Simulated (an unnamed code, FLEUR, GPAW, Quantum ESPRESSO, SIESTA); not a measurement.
## One structure in several programs: ZnS (P6_3mc, 8 atoms in the cell)

Self-consistent single point, at a second geometry (lattice scaled by 0.98). First geometry:

```xyz
8
Lattice="3.8855 0.0000 0.0000 -1.9428 3.3649 0.0000 0.0000 0.0000 12.7029" Properties=species:S:1:pos:R:3 pbc="T T T"
Zn     1.9428     1.1216     9.5263
Zn     0.0000     2.2433     3.1748
Zn     0.0000     0.0000     6.3514
Zn     0.0000     0.0000     0.0000
S      1.9428     1.1216    11.9119
S      0.0000     2.2433     5.5604
S      0.0000     0.0000     8.7312
S      0.0000     0.0000     2.3798
```

Shared settings, as the unnamed code writes them: kpoints.mp_grid.grid = 5 5 2; scf.occupations.method = fixed. Potentials and cutoffs stand in the table.

```csv
code,model,ΔF from the first geometry (meV/atom),pressure (GPa),largest force (eV/Å),gap on the mesh (eV),cutoff
unnamed code,"PBE, PAW files",1.3,2.34,0.017,2.185,30.9 Ry
GPAW,"PBE, GPAW PAW datasets PBE (gpaw-data 1.0.1)",1.8,2.48,0.018,2.182,800 eV
FLEUR,"PBE, all-electron FLAPW (FLEUR), scalar-relativistic valence",3.5,–,0.019,2.190,Kmax 4 1/bohr
SIESTA,"GGA PBE, numerical atomic orbitals TZP, PseudoDojo PBE standard norm-conserving potentials (rewritten from UPF to PSML)",-15.4,0.71,0.044,2.453,grid 400 Ry
Quantum ESPRESSO,"PBE, PseudoDojo standard norm-conserving (PBE) pseudopotentials",1.2,2.39,0.017,2.193,85 Ry
```

Size of the force on each atom (eV/Å): Sizes of forces hide their directions.

```tsv
code	Zn1	Zn2	Zn3	Zn4	S5	S6	S7	S8
unnamed code	0.015	0.015	0.012	0.012	0.017	0.017	0.010	0.010
GPAW	0.016	0.016	0.012	0.012	0.018	0.018	0.010	0.010
FLEUR	0.017	0.017	0.012	0.012	0.019	0.019	0.010	0.010
SIESTA	0.024	0.024	0.000	0.000	0.019	0.019	0.044	0.044
Quantum ESPRESSO	0.016	0.016	0.012	0.012	0.017	0.017	0.010	0.010
```

A dash marks a value that a program does not give, or that is left out as unsure.

Gaps are read on the mesh.

The spread over the programs that give each value: ΔF from the first geometry within 18.9 meV/atom; pressure within 1.77 GPa; largest force within 0.027 eV/Å; gap on the mesh within 0.271 eV.

SIESTA uses small atom-centred bases, whose incompleteness enters pressures, forces and empty levels differently from a plane-wave cutoff. FLEUR treats all electrons, but the usual bases taken here (sphere radii, linearisation, local orbitals, empty states) were not tested for convergence, so the values are no reference for the others. The unnamed code's pressure is given at a fixed set of plane waves, as the other plane-wave codes print theirs; with its correction for the finite basis it is 2.42 GPa. In the pressure, SIESTA (by 1.68) lies more than 1 GPa from the median of the plane-wave programs. In the gap, SIESTA (by 0.268) lies more than 0.12 eV from the median of the plane-wave programs.

The starting cell comes from a database of computed structures (which also holds hypothetical and non-ambient phases and stackings), without a prior relaxation at this level. Its lattice was rescaled by a random factor within 2.5 % of one. For this run, on top of that: lattice scaled by 0.98.

Keys are those of the unnamed code.
